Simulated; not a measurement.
# ZnSe: pressure series

The reference is ZnSe in the zinc blende structure (space group F-43m, No. 216; a = 5.7330 Å).

Cell and atoms are relaxed at each pressure.

Levels (PAW, earlier PAW set): PBE (420 eV, scalar-relativistic without spin-orbit coupling); r2SCAN (500 eV, scalar-relativistic without spin-orbit coupling).

The base cell above is that of PBE; each level relaxes its own structures.

| case | band gap, PBE | band gap, r2SCAN |
|---|---|---|
| pressure −2 GPa | 1.00 eV | ? |
| pressure −1 GPa | 1.08 eV | 1.80 eV |
| pressure 0.3 GPa | 1.17 eV | ? |
| pressure 0.7 GPa | 1.20 eV | 1.91 eV |
| pressure 1.5 GPa | 1.25 eV | 1.96 eV |
| pressure 3 GPa | 1.34 eV | ? |
| pressure 5 GPa | 1.45 eV | 2.15 eV |
| pressure 7.5 GPa | 1.57 eV | ? |
| pressure 10 GPa | 1.68 eV | 2.39 eV |

Some entries are withheld; estimate them.


- pressure −2 GPa, band gap, r2SCAN: 1.72 eV
- pressure 0.3 GPa, band gap, r2SCAN: 1.88 eV
- pressure 3 GPa, band gap, r2SCAN: 2.05 eV
- pressure 7.5 GPa, band gap, r2SCAN: 2.28 eV

PBE lies below r2SCAN in every row, by 0.70 eV to 0.72 eV. They put the cases in the same order.

Load acts through the strain it causes; cell and atoms are relaxed under it. No phonon test of stability was made. Tetrahedral semiconductors of this kind turn to denser phases somewhere between about 1 and 50 GPa; those were not computed, so compressed cells here can lie past the real transition.
